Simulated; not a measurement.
## (ZnSe)4/(ZnTe)5 zinc blende (111) superlattice on InP

A (111) superlattice of 4 double layers of ZnSe and 5 of ZnTe (both in the zinc blende type), in-plane lattice that of InP; the cell holds Zn9Se4Te5. Offsets are the edge of ZnTe less that of ZnSe.

Level of theory: PBE (plane waves to 420 eV, PAW). Scalar-relativistic, without spin–orbit coupling; with elements this heavy it can move edges by tenths of an eV. Its k-point mesh 9×9×1, Fermi–Dirac width 0.01 eV.

period: 31.16 Å
in-plane lattice vector: 4.214 Å
strain of bulk ZnSe held on this lattice, in plane and along the normal: +3.96 %, then -2.27 %
strain of bulk ZnTe held on this lattice, in plane and along the normal: -3.56 %, then +2.09 %
PBE gap of the superlattice over the mesh and listed points off it: 0.38 eV
slope of the mean potential energy in ZnSe: -1.1 MV/cm × e
slope of the mean potential energy in ZnTe: +0.7 MV/cm × e
valence offset, ZnTe less ZnSe (PBE): +0.72 eV

```yaml
crystal:
  lattice:
    - [4.21436, 0.00000, 0.00000]
    - [-2.10718, 3.64974, 0.00000]
    - [0.00000, 0.00000, 31.16012]
  atoms:
    - { symbol: Zn, position: [0.00000, 0.00000, 0.99933] }
    - { symbol: Se, position: [0.00000, 0.00000, 0.07878] }
    - { symbol: Zn, position: [0.33333, 0.66667, 0.10299] }
    - { symbol: Se, position: [0.33333, 0.66667, 0.18274] }
    - { symbol: Zn, position: [0.66667, 0.33333, 0.20690] }
    - { symbol: Se, position: [0.66667, 0.33333, 0.28666] }
    - { symbol: Zn, position: [0.00000, 0.00000, 0.31076] }
    - { symbol: Se, position: [0.00000, 0.00000, 0.39060] }
    - { symbol: Zn, position: [0.33333, 0.66667, 0.41481] }
    - { symbol: Te, position: [0.33333, 0.66667, 0.50052] }
    - { symbol: Zn, position: [0.66667, 0.33333, 0.53199] }
    - { symbol: Te, position: [0.66667, 0.33333, 0.61725] }
    - { symbol: Zn, position: [0.00000, 0.00000, 0.64881] }
    - { symbol: Te, position: [0.00000, 0.00000, 0.73408] }
    - { symbol: Zn, position: [0.33333, 0.66667, 0.76566] }
    - { symbol: Te, position: [0.33333, 0.66667, 0.85093] }
    - { symbol: Zn, position: [0.66667, 0.33333, 0.88249] }
    - { symbol: Te, position: [0.66667, 0.33333, 0.96774] }
```
